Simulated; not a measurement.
An input (PBE (PAW, spin-orbit coupling left out)):

Input:
```yaml
crystal:
  lattice:
    - [2.8805556968, 0, 0]
    - [0, 2.8240742126, 0]
    - [0, 0, 4.0747529809]
  atoms:
    - { symbol: Ti, position: [0, 0, 0] }
    - { symbol: Al, position: [0.5, 0.5, 0.5] }
basis: { ecutwfc: 420, ecutrho_ratio: 4, xc_grid: 2, fft_grid_basis: typed }
kpoints: { mp_grid: { grid: [20, 20, 14] } }
hamiltonian:
  xc: pbe
  dispersion: none
  pseudopotentials: { kind: paw }
scf: { occupations: { method: fermi_dirac, width: 0.1 }, convergence: { dr2_threshold: 0.0000000002 } }
relax: { f_tol: 0.005, max_steps: 50 }
output: { forces: true, stress: true }
checkpoint: { write: state.ck, write_every: 1000 }
```

**Question.** Which symmetry and how many k-points will the program report, and about how many plane waves at Γ?

**Answer.** Space group Pmmm (ITA 47) with 8 operations, k-points 968 of 5600, and 673 plane waves at Γ.

**Question.** And the final pressure?

**Answer.** -2.14 GPa (compression positive).

The cells carry an imposed strain or load. Stability against distortions was not tested. All final runs are without spin polarisation. The cell was made from TiAl (space group P4/mmm, No. 123) by this change: uniaxial strain ε_xx = +2.00 %.
